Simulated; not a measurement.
**A computed series for Ag: response to strain**

Start from Ag in the fcc (Cu type) structure (space group Fm-3m, No. 225; a = 4.054 Å; relaxed with 0.1 eV smearing).

Strains are applied to the cell and any free atomic positions relax.

Computed with PBEsol, no spin-orbit coupling.

Candidates:
(a) isotropic strain −1.50 %
(b) isotropic strain +0.50 %
(c) isotropic strain −1.00 %

Notes on the quantities. energy relative to the base: free energy F.

Question: Order them by energy relative to the base, highest first.

Answer: (a) isotropic strain −1.50 % (+13 meV/atom), (c) isotropic strain −1.00 % (+5.8 meV/atom), (b) isotropic strain +0.50 % (+1.4 meV/atom)

Stability against distortions was not tested.
